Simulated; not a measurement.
A computed series for GaN: response to strain

Take GaN in the zinc blende structure (space group F-43m, No. 216) as the base.

```
CELL_PARAMETERS angstrom
      0.00000     2.27425     2.27425
      2.27425     0.00000     2.27425
      2.27425     2.27425     0.00000
ATOMIC_POSITIONS crystal
  Ga 0.00000 0.00000 0.00000
  N  0.25000 0.25000 0.25000
```

Cartesian axes are those of the cell as printed.

Strains are applied to the cell and any free atomic positions relax.

Level of theory: PBE, no spin-orbit coupling.

```json
[
 {"uniaxial strain ε_zz (%)": "0", "band gap (eV)": "1.54"},
 {"uniaxial strain ε_zz (%)": "0.5", "band gap (eV)": "1.50"},
 {"uniaxial strain ε_zz (%)": "1", "band gap (eV)": "1.46"},
 {"uniaxial strain ε_zz (%)": "1.5", "band gap (eV)": "?"},
 {"uniaxial strain ε_zz (%)": "2", "band gap (eV)": "1.38"},
 {"uniaxial strain ε_zz (%)": "2.5", "band gap (eV)": "1.34"},
 {"uniaxial strain ε_zz (%)": "3", "band gap (eV)": "1.30"}
]
```

Fit E_g = E₀ + Dε (ε in %) to the rows shown and predict the withheld row.

Least squares on the printed values gives E₀ = 1.54 eV, D = -80.0 meV per % of strain (largest residual 0.00 eV); this predicts 1.42 eV, and the run gives 1.42 eV, in agreement.

Stability against distortions was not tested. This is not the structure that GaN has at room temperature and ambient pressure.
